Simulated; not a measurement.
KCl: energy against strain

KCl (rock salt, Fm-3m, 32.484 Å³/atom at rest) under an equal strain ε in the (111) plane with the normal axis free, as in a coherent film. PBE in a plane-wave DFT program (PAW, default set), 420 eV, 9×9×9 Γ-centred mesh, Fermi-Dirac smearing 0.05 eV; ions are relaxed within the symmetry of each cell.

Here s stands for strain and y for E less E0.

| strain (%) | E less E0 (meV/atom) |
|---|---|
| -2.50 | ? |
| -1.25 | 0.84 |
| -0.83 | 0.37 |
| -0.42 | 0.09 |
| 0.00 | 0.00 |
| 0.42 | 0.09 |
| 0.83 | 0.35 |
| 1.25 | 0.79 |

The 7 complete rows are fitted with a parabola, y against s. Least squares gives y = -0.001 - 0.0163·s + 0.5224·s². Residuals (row less fit): 0.004, -0.002, -0.008, 0.001, 0.006, 0.005, -0.005; standard error 0.006 (degrees of freedom: 4). Twice the quadratic coefficient over the volume, 2 × 0.5224 meV × 10⁴ × 0.1602 / 32.484 Å³, is twice the biaxial elastic modulus of this plane = 52 ± 0.4 GPa.

Estimate the missing y (s = -2.50); what did the run itself give?

y = -0.001 - 0.0163 × (-2.50) + 0.5224 × (-2.50)² = 3.305 meV/atom. The calculation gives 3.42 meV/atom, 0.115 meV/atom above the prediction (3.4 % of the range of y in the table). The row lies outside the fitted rows, so this is an extrapolation. From the scatter of the fitted rows alone, a prediction at this place has a standard error of 0.025 meV/atom, so the miss is 4.6 times that.

One order more, fitted to all 13 runs of the series, follows each within 0.01, so the miss is the next term of a smooth law. Rows are the converged runs of the series near zero and its far end; series whose fitted rows scatter by over a few per cent of the range, as at a crossing or softening among them, aren't shown in this form. Most that stay on the fit to the last digits aren't either.
